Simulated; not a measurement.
Y on the Si site (Y_Si) in 4H silicon carbide (start: the Si(k) site; 96-site cell, 2×2×2 shifted sampling). Level of theory: PBE, PAW (plane waves to 420 eV). Total energies of the localised charge states, counted from that of charge 0, and their image corrections (point charge with alignment); the host's valence-band maximum lies at 9.362 eV on the cells' energy zero and its gap is 2.23 eV.

| charge | moment (μB) | E − E(first) (eV) | correction (eV) |
|---|---|---|---|
| 0 | 1.0 | 0.000 | 0.000 |
| −1 | not spin-polarised | 9.928 | -0.024 |

### Question
Derive the transition levels above the valence-band maximum and say which of them are thermodynamic.

### Answer
A level is the Fermi energy at which two charges have equal formation energy: ε(q/q′) = [E(q′) + corr(q′) − E(q) − corr(q)] / (q − q′) − E_VBM.
ε(0/−1) = [(9.928 + -0.024) − (0.000 + 0.000)] / 1 − 9.362 = 0.54 eV
Thermodynamic levels at least 0.1 eV inside the gap: (0/−1) at 0.54 eV. They hold to tenths of an eV in this cell. Charges with a result: +1, 0, −1. Others weren't obtained, and one of them could lie lower, also by skipping a charge. Charge +1 has its level within 0.1 eV of a band edge or past it. Flagged in the runs: a doubtful potential alignment, a host whose relaxation on this sampling wasn't shown to rest, a strain field that reaches the edge of the cell.
